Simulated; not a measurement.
Cell of GaN-ML on WS2 (WS2 trigonal-prismatic (1H); with S of the lower layer towards Ga/N of the upper; facing Ga atop S, held by symmetry; GaN-ML a predicted or substrate-bound sheet, here free; layers strained to one cell), atoms relaxed in a fixed cell:

```yaml
crystal:
  lattice:
    - [3.15936, 0.00000, 0.00000]
    - [-1.57968, 2.73608, 0.00000]
    - [0.00000, 0.00000, 24.49000]
  atoms:
    - { symbol: S, position: [0.66667, 0.33333, 0.35835] }
    - { symbol: W, position: [0.33333, 0.66667, 0.42292] }
    - { symbol: S, position: [0.66667, 0.33333, 0.48747] }
    - { symbol: Ga, position: [0.66667, 0.33333, 0.64544] }
    - { symbol: N, position: [0.00000, 0.00000, 0.64564] }
```

Computed with PBE (plane waves to 420 eV, PAW). Spin–orbit coupling is left out. The relaxation had no dispersion term either, so the spacing between the layers is likely too wide. Its k-point mesh 12×12×1, Fermi–Dirac width 0.01 eV. A dipole correction is on.

Task: Give the plane-averaged electrostatic potential energy of an electron along the normal (the smooth PAW potential), about its mean over the cell, from 5 Å under the lowest atom to 5 Å over the highest.

Result: 
```
z (Å) | V (eV)
    3.810 | ############################## 3.84
    3.946 | ############################## 3.84
    4.082 | ############################## 3.84
    4.218 | ############################## 3.84
    4.354 | ############################## 3.84
    4.490 | ############################## 3.84
    4.626 | ############################## 3.84
    4.762 | ############################## 3.84
    4.898 | ############################## 3.84
    5.034 | ############################## 3.84
    5.170 | ############################## 3.84
    5.306 | ############################## 3.84
    5.578 | ############################## 3.84
    5.714 | ############################## 3.84
    5.850 | ############################## 3.84
    5.986 | ############################## 3.84
    6.122 | ############################## 3.83
    6.259 | ############################## 3.82
    6.395 | ############################## 3.81
    6.531 | ############################## 3.80
    6.667 | ############################## 3.78
    6.803 | ############################## 3.74
    6.939 | ############################## 3.69
    7.075 | ############################## 3.60
    7.211 | ############################## 3.48
    7.347 | ############################# 3.28
    7.483 | ############################# 2.98
    7.619 | ############################ 2.51
    7.755 | ########################### 1.78
    7.891 | ########################## 0.65
    8.027 | ######################## -1.17
    8.163 | #################### -3.60
    8.299 | ################# -6.04
    8.435 | ############### -7.90
    8.571 | ############## -9.03
    8.708 | ############# -9.64
    8.980 | ############ -9.98
    9.116 | ############# -9.73
    9.252 | ############# -9.11
    9.388 | ############## -8.47
    9.524 | ############## -8.65
    9.660 | ############ -10.15
    9.796 | ######### -12.59
    9.932 | ###### -15.21
   10.068 | ### -17.48
   10.204 | # -19.03
   10.340 |  -19.65
   10.476 |  -19.28
   10.612 | ## -17.95
   10.748 | ##### -15.83
   10.884 | ######## -13.26
   11.020 | ########### -10.71
   11.157 | ############## -8.92
   11.293 | ############## -8.41
   11.429 | ############## -8.93
   11.565 | ############# -9.62
   11.701 | ############ -9.95
   11.837 | ############ -9.97
   11.973 | ############# -9.74
   12.109 | ############# -9.22
   12.381 | ################# -6.57
   12.517 | #################### -4.23
   12.653 | ####################### -1.73
   12.789 | ######################### 0.28
   12.925 | ########################### 1.56
   13.061 | ############################ 2.36
   13.197 | ############################# 2.88
   13.333 | ############################# 3.21
   13.469 | ############################# 3.41
   13.606 | ############################## 3.53
   13.742 | ############################## 3.58
   13.878 | ############################## 3.57
   14.014 | ############################## 3.52
   14.150 | ############################# 3.41
   14.286 | ############################# 3.22
   14.422 | ############################# 2.93
   14.558 | ############################ 2.49
   14.694 | ########################### 1.83
   14.830 | ########################## 0.81
   14.966 | ######################## -0.78
   15.102 | ##################### -2.98
   15.238 | ################## -5.83
   15.374 | ############## -8.97
   15.510 | ########## -11.88
   15.782 | ###### -15.00
   15.918 | ###### -14.59
   16.055 | ######### -12.89
   16.191 | ############ -10.21
   16.327 | ################ -7.08
   16.463 | #################### -4.02
   16.599 | ####################### -1.52
   16.735 | ######################### 0.31
   16.871 | ########################### 1.53
   17.007 | ############################ 2.30
   17.143 | ############################# 2.81
   17.279 | ############################# 3.15
   17.415 | ############################# 3.38
   17.551 | ############################## 3.54
   17.687 | ############################## 3.64
   17.823 | ############################## 3.71
   17.959 | ############################## 3.76
   18.095 | ############################## 3.79
   18.231 | ############################## 3.82
   18.367 | ############################## 3.83
   18.504 | ############################## 3.84
   18.640 | ############################## 3.85
   18.776 | ############################## 3.85
   18.912 | ############################## 3.85
   19.184 | ############################## 3.86
   19.320 | ############################## 3.86
   19.456 | ############################## 3.86
   19.592 | ############################## 3.86
   19.728 | ############################## 3.86
   19.864 | ############################## 3.86
   20.000 | ############################## 3.86
   20.136 | ############################## 3.86
   20.272 | ############################## 3.86
   20.408 | ############################## 3.86
   20.544 | ############################## 3.86
   20.680 | ############################## 3.86
```
